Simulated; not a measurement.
Results of PBE (plane waves, PAW) for CsCl-type LiH (model structure).

Settings: plane-wave cutoff 500 eV, 12×12×12 k mesh, gaussian smearing 0.02 eV, scalar-relativistic PAW data made under PBE.

Cell (relaxed at this level):

Space group Pm-3m (No. 221); a = 2.5072 Å, b = 2.5072 Å, c = 2.5072 Å, α = 90.00°, β = 90.00°, γ = 90.00°

| atom | site | symmetry | x | y | z |
|---|---|---|---|---|---|
| Li | 1a | m-3m | 0.0000 | 0.0000 | 0.0000 |
| H | 1b | m-3m | 0.5000 | 0.5000 | 0.5000 |

Q: Give the computed band gap.

A: 
- band gap: 0.71 eV (on the SCF k mesh)

Note: the relaxation could raise the start's symmetry but not lower it, so the cell can be a saddle point.

Static lattice: no zero-point or thermal effects.

Cost on a shared machine: about 8 core-seconds (a rough figure).

A model structure was made by putting elements into a prototype or built by hand; it is no filed structure, need not be a known phase, and can be a saddle point held by its symmetry.
